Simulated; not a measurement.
Start of a relaxation of Al(As,N) alloy cell Al8As7N (zinc blende start), prepared with a machine-learned potential:

```xyz
16
Lattice="0.0000 5.5699 5.5699 5.5699 0.0000 5.5699 5.5699 5.5699 0.0000" Properties=species:S:1:pos:R:3 pbc="T T T"
Al    -0.2380     0.2380    -0.2380
Al     2.7568     2.8132     0.0282
Al     3.0230     0.2380     3.0230
Al     5.3319     2.5469     3.0230
Al     0.0282     2.8132     2.7568
Al     2.7568     5.5417     2.7568
Al     3.0230     2.5469     5.3319
Al     5.5981     5.5417     5.5981
As     1.3925     1.3063     1.3925
As     4.2637     4.1775     1.3925
N      4.1775     1.3925     4.1775
As     6.9624     4.1775     4.0912
As     1.3925     4.1775     4.2637
As     4.1775     6.9624     4.1775
As     4.0912     4.1775     6.9624
As     6.9624     7.0486     6.9624
```

Calculation: PBE (plane waves to 420 eV, PAW). Spin–orbit coupling is left out. Its k-point mesh 4×4×4, Fermi–Dirac width 0.01 eV.

Held fixed: nothing of the cell; free forces relaxed under 0.03 eV/Å.

**Question.** What does it relax into, and how much energy is released?

**Answer.** The energy falls by 0.299 eV, and the end has space group F-43m, which the start had and the run cannot lower.

```xyz
16
Lattice="0.0000 5.5576 5.5576 5.5576 0.0000 5.5576 5.5576 5.5576 0.0000" Properties=species:S:1:pos:R:3 pbc="T T T"
Al    -0.1860     0.1860    -0.1860
Al     2.7656     2.7919     0.0132
Al     2.9648     0.1860     2.9648
Al     5.3716     2.5928     2.9648
Al     0.0132     2.7919     2.7656
Al     2.7656     5.5444     2.7656
Al     2.9648     2.5928     5.3716
Al     5.5707     5.5444     5.5707
As     1.3894     1.3569     1.3894
As     4.2006     4.1682     1.3894
N      4.1682     1.3894     4.1682
As     6.9470     4.1682     4.1357
As     1.3894     4.1682     4.2006
As     4.1682     6.9470     4.1682
As     4.1357     4.1682     6.9470
As     6.9470     6.9794     6.9470
```
